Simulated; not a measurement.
## ZrO2 under a change: x(Hf) = 0.75, 12 atoms, Pm-3m

Take ZrO2 in the fluorite structure (space group Fm-3m, No. 225; a = 5.089 Å) as the base.

The other end (x = 1) is HfO2 in the fluorite structure (space group Fm-3m, No. 225): 10.79 Å³/atom, gap 4.30 eV; this end may not be an ambient phase.

Now apply this change: Hf replaces 75.0 % of the Zr, ordered in a cell of 12 atoms (starting symmetry Pm-3m) and fully relaxed.

Calculations: plane-wave PAW DFT at the r2SCAN level (unnamed code 500 eV), no spin-orbit coupling. Γ-centred 7×7×7 mesh, Fermi–Dirac width 0.05 eV, for the changed cell.

```csv
quantity,base,changed,shift
volume per atom,10.98 Å³,10.84 Å³,-0.149 Å³
density,6.21 g/cm³,9.64 g/cm³,+3.43 g/cm³
shortest interatomic distance,2.204 Å,2.192 Å,-0.012 Å
band gap,3.89 eV,3.93 eV,+0.048 eV
"gap character (in this cell's own zone, which can be folded)",–,direct at Γ,–
"valence-band top at Γ (three highest levels, from the VBM)",–,"0.00, 0.00, -0.09 eV",–
mixing energy,–,0 meV/atom,–
deviation of the volume from the linear (Vegard-type) interpolation,–,0.0 %,–
"bowing parameter b of this ordering, from Eg = [1−x] Eg[0] + x Eg[1] − b x [1−x]",–,1.4 eV,–
mean first-shell distances,–,"Zr–O 2.200 Å (end compound 2.204 Å), Hf–O 2.192 Å (end compound 2.190 Å)",–
```

These are small ordered cells, not random alloys; other orderings at the same x differ. Spin-orbit coupling, missing from the scalar runs, can matter with Hf. Stability against distortions was not tested. This is not the structure that ZrO2 has at room temperature and ambient pressure. This is not the structure that HfO2 has at room temperature and ambient pressure. Labels are those of the standard path for the cell's own space group.
